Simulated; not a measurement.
A periodic model of amorphous Si33O72 on silicon (111): The frame is taken from a snapshot of dynamics held at 300 K (mean kinetic temperature of the stretch 306 K), run with the CHGNet potential and a short-range wall. O atoms were pushed apart under 1.9 Å during the dynamics, to hinder bonds among them. The film was packed at a set density and make-up, and crystal atoms are held in the hot stages. The stretch lasted under a few ps.

```yaml
crystal:
  lattice:
    - [7.73575, 0.00000, 0.00000]
    - [0.00000, 13.39871, 0.00000]
    - [0.00000, 0.00000, 30.47640]
  atoms:
    - { symbol: Si, position: [0.20609, 0.07911, 0.99289] }
    - { symbol: Si, position: [0.93625, 0.35124, 0.00954] }
    - { symbol: Si, position: [0.24045, 0.59982, 0.00732] }
    - { symbol: Si, position: [0.04596, 0.83076, 0.00840] }
    - { symbol: Si, position: [0.78734, 0.08316, 0.00451] }
    - { symbol: Si, position: [0.53420, 0.33596, 0.00234] }
    - { symbol: Si, position: [0.76987, 0.62091, 0.01871] }
    - { symbol: Si, position: [0.55122, 0.83531, 0.01287] }
    - { symbol: Si, position: [0.01460, 0.99792, 0.03407] }
    - { symbol: Si, position: [0.18602, 0.28395, 0.04608] }
    - { symbol: Si, position: [0.99723, 0.51918, 0.03358] }
    - { symbol: Si, position: [0.30207, 0.75872, 0.03781] }
    - { symbol: Si, position: [0.55255, 0.00272, 0.03318] }
    - { symbol: Si, position: [0.73561, 0.24288, 0.03989] }
    - { symbol: Si, position: [0.50960, 0.52968, 0.03716] }
    - { symbol: Si, position: [0.79841, 0.77445, 0.04193] }
    - { symbol: Si, position: [0.00000, 0.00000, 0.11347] }
    - { symbol: Si, position: [0.25000, 0.25000, 0.11347] }
    - { symbol: Si, position: [0.00000, 0.50000, 0.11347] }
    - { symbol: Si, position: [0.25000, 0.75000, 0.11347] }
    - { symbol: Si, position: [0.50000, 0.00000, 0.11347] }
    - { symbol: Si, position: [0.75000, 0.25000, 0.11347] }
    - { symbol: Si, position: [0.50000, 0.50000, 0.11347] }
    - { symbol: Si, position: [0.75000, 0.75000, 0.11347] }
    - { symbol: Si, position: [0.00000, 0.16666, 0.13937] }
    - { symbol: Si, position: [0.25000, 0.41667, 0.13937] }
    - { symbol: Si, position: [0.00000, 0.66667, 0.13937] }
    - { symbol: Si, position: [0.25000, 0.91666, 0.13937] }
    - { symbol: Si, position: [0.50000, 0.16666, 0.13937] }
    - { symbol: Si, position: [0.75000, 0.41667, 0.13937] }
    - { symbol: Si, position: [0.50000, 0.66667, 0.13937] }
    - { symbol: Si, position: [0.75000, 0.91666, 0.13937] }
    - { symbol: Si, position: [0.00000, 0.16666, 0.21709] }
    - { symbol: Si, position: [0.25000, 0.41667, 0.21709] }
    - { symbol: Si, position: [0.00000, 0.66667, 0.21709] }
    - { symbol: Si, position: [0.25000, 0.91666, 0.21709] }
    - { symbol: Si, position: [0.50000, 0.16666, 0.21709] }
    - { symbol: Si, position: [0.75000, 0.41667, 0.21709] }
    - { symbol: Si, position: [0.50000, 0.66667, 0.21709] }
    - { symbol: Si, position: [0.75000, 0.91666, 0.21709] }
    - { symbol: Si, position: [0.25000, 0.08334, 0.24300] }
    - { symbol: Si, position: [0.00000, 0.33333, 0.24300] }
    - { symbol: Si, position: [0.25000, 0.58333, 0.24300] }
    - { symbol: Si, position: [0.00000, 0.83333, 0.24300] }
    - { symbol: Si, position: [0.75000, 0.08334, 0.24300] }
    - { symbol: Si, position: [0.50000, 0.33333, 0.24300] }
    - { symbol: Si, position: [0.75000, 0.58333, 0.24300] }
    - { symbol: Si, position: [0.50000, 0.83333, 0.24300] }
    - { symbol: Si, position: [0.25000, 0.08334, 0.32072] }
    - { symbol: Si, position: [0.00000, 0.33333, 0.32072] }
    - { symbol: Si, position: [0.25000, 0.58333, 0.32072] }
    - { symbol: Si, position: [0.00000, 0.83333, 0.32072] }
    - { symbol: Si, position: [0.75000, 0.08334, 0.32072] }
    - { symbol: Si, position: [0.50000, 0.33333, 0.32072] }
    - { symbol: Si, position: [0.75000, 0.58333, 0.32072] }
    - { symbol: Si, position: [0.50000, 0.83333, 0.32072] }
    - { symbol: Si, position: [0.00000, 0.00000, 0.34662] }
    - { symbol: Si, position: [0.25000, 0.25000, 0.34662] }
    - { symbol: Si, position: [0.00000, 0.50000, 0.34662] }
    - { symbol: Si, position: [0.25000, 0.75000, 0.34662] }
    - { symbol: Si, position: [0.50000, 0.00000, 0.34662] }
    - { symbol: Si, position: [0.75000, 0.25000, 0.34662] }
    - { symbol: Si, position: [0.50000, 0.50000, 0.34662] }
    - { symbol: Si, position: [0.75000, 0.75000, 0.34662] }
    - { symbol: Si, position: [0.13561, 0.05228, 0.41608] }
    - { symbol: Si, position: [0.22086, 0.18431, 0.46341] }
    - { symbol: Si, position: [0.96935, 0.44326, 0.41873] }
    - { symbol: Si, position: [0.26014, 0.67842, 0.42094] }
    - { symbol: Si, position: [0.63778, 0.00176, 0.41908] }
    - { symbol: Si, position: [0.72612, 0.21192, 0.42759] }
    - { symbol: Si, position: [0.41842, 0.46495, 0.41632] }
    - { symbol: Si, position: [0.73634, 0.84017, 0.41652] }
    - { symbol: Si, position: [0.03494, 0.13521, 0.52414] }
    - { symbol: Si, position: [0.20391, 0.32753, 0.41673] }
    - { symbol: Si, position: [0.90902, 0.60590, 0.45263] }
    - { symbol: Si, position: [0.36036, 0.94505, 0.42151] }
    - { symbol: Si, position: [0.51421, 0.12469, 0.47409] }
    - { symbol: Si, position: [0.75668, 0.36590, 0.45987] }
    - { symbol: Si, position: [0.58050, 0.74903, 0.46685] }
    - { symbol: Si, position: [0.88229, 0.07885, 0.45585] }
    - { symbol: Si, position: [0.09285, 0.49115, 0.69218] }
    - { symbol: Si, position: [0.11804, 0.17387, 0.59538] }
    - { symbol: Si, position: [0.58893, 0.02210, 0.56369] }
    - { symbol: Si, position: [0.66767, 0.18740, 0.79896] }
    - { symbol: Si, position: [0.46061, 0.27023, 0.90947] }
    - { symbol: Si, position: [0.75490, 0.84424, 0.72822] }
    - { symbol: Si, position: [0.37533, 0.87435, 0.83947] }
    - { symbol: Si, position: [0.24263, 0.52087, 0.80426] }
    - { symbol: Si, position: [0.30840, 0.61722, 0.71180] }
    - { symbol: Si, position: [0.38149, 0.49903, 0.89113] }
    - { symbol: Si, position: [0.21858, 0.98431, 0.57738] }
    - { symbol: Si, position: [0.14978, 0.77857, 0.70688] }
    - { symbol: Si, position: [0.58012, 0.02363, 0.68981] }
    - { symbol: Si, position: [0.56822, 0.71503, 0.79107] }
    - { symbol: Si, position: [0.00953, 0.13805, 0.75490] }
    - { symbol: Si, position: [0.81112, 0.20170, 0.66641] }
    - { symbol: Si, position: [0.65848, 0.84204, 0.90929] }
    - { symbol: Si, position: [0.22863, 0.33041, 0.74743] }
    - { symbol: Si, position: [0.03484, 0.59205, 0.87699] }
    - { symbol: Si, position: [0.35453, 0.34435, 0.55579] }
    - { symbol: Si, position: [0.15585, 0.13438, 0.89014] }
    - { symbol: Si, position: [0.05164, 0.82794, 0.89631] }
    - { symbol: Si, position: [0.74184, 0.56892, 0.72498] }
    - { symbol: Si, position: [0.73501, 0.82521, 0.55128] }
    - { symbol: Si, position: [0.83299, 0.23227, 0.92362] }
    - { symbol: Si, position: [0.07274, 0.47281, 0.59388] }
    - { symbol: Si, position: [0.55004, 0.81664, 0.64322] }
    - { symbol: Si, position: [0.61924, 0.34470, 0.72307] }
    - { symbol: Si, position: [0.72233, 0.43927, 0.55904] }
    - { symbol: Si, position: [0.29831, 0.97611, 0.75334] }
    - { symbol: Si, position: [0.15947, 0.77413, 0.62941] }
    - { symbol: Si, position: [0.89211, 0.62482, 0.54647] }
    - { symbol: Si, position: [0.69744, 0.61749, 0.91539] }
    - { symbol: O, position: [0.37922, 0.75628, 0.63366] }
    - { symbol: O, position: [0.89621, 0.74751, 0.54734] }
    - { symbol: O, position: [0.30294, 0.59639, 0.76607] }
    - { symbol: O, position: [0.70498, 0.29900, 0.76786] }
    - { symbol: O, position: [0.62995, 0.72323, 0.89302] }
    - { symbol: O, position: [0.08245, 0.82284, 0.95197] }
    - { symbol: O, position: [0.72401, 0.30439, 0.67972] }
    - { symbol: O, position: [0.57100, 0.45304, 0.99578] }
    - { symbol: O, position: [0.84854, 0.55840, 0.89198] }
    - { symbol: O, position: [0.07558, 0.38560, 0.71798] }
    - { symbol: O, position: [0.54453, 0.39255, 0.57973] }
    - { symbol: O, position: [0.39931, 0.77017, 0.81696] }
    - { symbol: O, position: [0.56768, 0.42294, 0.44880] }
    - { symbol: O, position: [0.16364, 0.46446, 0.64113] }
    - { symbol: O, position: [0.19923, 0.19069, 0.01416] }
    - { symbol: O, position: [0.65810, 0.12016, 0.65942] }
    - { symbol: O, position: [0.20626, 0.88451, 0.87150] }
    - { symbol: O, position: [0.92804, 0.16759, 0.70776] }
    - { symbol: O, position: [0.37050, 0.96882, 0.80489] }
    - { symbol: O, position: [0.40838, 0.05025, 0.99913] }
    - { symbol: O, position: [0.71115, 0.64767, 0.45712] }
    - { symbol: O, position: [0.18469, 0.06892, 0.61781] }
    - { symbol: O, position: [0.04833, 0.59460, 0.58296] }
    - { symbol: O, position: [0.32550, 0.19910, 0.87994] }
    - { symbol: O, position: [0.09961, 0.01363, 0.53279] }
    - { symbol: O, position: [0.51855, 0.55929, 0.91903] }
    - { symbol: O, position: [0.67875, 0.81992, 0.77839] }
    - { symbol: O, position: [0.76486, 0.37323, 0.51467] }
    - { symbol: O, position: [0.27147, 0.25833, 0.59132] }
    - { symbol: O, position: [0.40503, 0.38493, 0.89562] }
    - { symbol: O, position: [0.99063, 0.21249, 0.88831] }
    - { symbol: O, position: [0.65415, 0.25889, 0.89086] }
    - { symbol: O, position: [0.90742, 0.54346, 0.69181] }
    - { symbol: O, position: [0.06576, 0.71210, 0.87987] }
    - { symbol: O, position: [0.29058, 0.87364, 0.72600] }
    - { symbol: O, position: [0.73243, 0.96619, 0.71899] }
    - { symbol: O, position: [0.17883, 0.08942, 0.94012] }
    - { symbol: O, position: [0.39747, 0.53437, 0.83934] }
    - { symbol: O, position: [0.88239, 0.41791, 0.59050] }
    - { symbol: O, position: [0.95720, 0.80625, 0.72992] }
    - { symbol: O, position: [0.85828, 0.87007, 0.89382] }
    - { symbol: O, position: [0.42432, 0.05604, 0.72413] }
    - { symbol: O, position: [0.41355, 0.31580, 0.72284] }
    - { symbol: O, position: [0.32667, 0.56588, 0.43564] }
    - { symbol: O, position: [0.95457, 0.21580, 0.62501] }
    - { symbol: O, position: [0.35218, 0.34510, 0.03354] }
    - { symbol: O, position: [0.58954, 0.77633, 0.51979] }
    - { symbol: O, position: [0.14183, 0.87452, 0.59723] }
    - { symbol: O, position: [0.51107, 0.94037, 0.65252] }
    - { symbol: O, position: [0.12276, 0.03767, 0.75362] }
    - { symbol: O, position: [0.71195, 0.56346, 0.55397] }
    - { symbol: O, position: [0.78469, 0.12943, 0.95134] }
    - { symbol: O, position: [0.75268, 0.64311, 0.96443] }
    - { symbol: O, position: [0.64407, 0.79044, 0.68873] }
    - { symbol: O, position: [0.37681, 0.73829, 0.45432] }
    - { symbol: O, position: [0.05033, 0.55879, 0.82453] }
    - { symbol: O, position: [0.90378, 0.32715, 0.95413] }
    - { symbol: O, position: [0.67253, 0.80009, 0.60216] }
    - { symbol: O, position: [0.98432, 0.57895, 0.50234] }
    - { symbol: O, position: [0.59464, 0.86223, 0.95859] }
    - { symbol: O, position: [0.53034, 0.90213, 0.87655] }
    - { symbol: O, position: [0.58049, 0.11281, 0.52434] }
    - { symbol: O, position: [0.21786, 0.43666, 0.55838] }
    - { symbol: O, position: [0.40998, 0.96578, 0.55715] }
    - { symbol: O, position: [0.62786, 0.46336, 0.72264] }
    - { symbol: O, position: [0.75389, 0.94544, 0.54870] }
    - { symbol: O, position: [0.85215, 0.11799, 0.78985] }
    - { symbol: O, position: [0.18774, 0.54156, 0.90575] }
    - { symbol: O, position: [0.13281, 0.22924, 0.76681] }
    - { symbol: O, position: [0.24318, 0.40032, 0.79064] }
    - { symbol: O, position: [0.46109, 0.26533, 0.96064] }
    - { symbol: O, position: [0.04888, 0.68359, 0.43479] }
```

All values below come from PBE, scalar-relativistic without spin-orbit coupling (plane waves to 420 eV, PAW). Sampling: a 2×1×1 Γ-centred mesh; Fermi-Dirac width 0.05 eV; no spin polarisation.

Problem. What static pressure (without the ions' kinetic part) does the frame have on this sampling and cutoff?

Solution. 1.49 GPa

Problem. Which atoms bear the largest forces, and how large is the r.m.s. force component?

Solution. O159 (4.03 eV/Å along [0.81, 0.53, -0.26]), Si87 (3.94 eV/Å along [0.31, 0.72, 0.62]), Si85 (3.86 eV/Å along [-0.33, 0.27, -0.90]), Si6 (3.43 eV/Å along [-0.76, -0.57, 0.32]), O145 (3.22 eV/Å along [0.90, -0.22, 0.38]), Si83 (3.13 eV/Å along [0.75, 0.66, -0.01]), Si102 (3.12 eV/Å along [0.16, -0.51, 0.85]), Si107 (3.02 eV/Å along [0.22, 0.94, 0.25]). The r.m.s. component is 0.89 eV/Å.
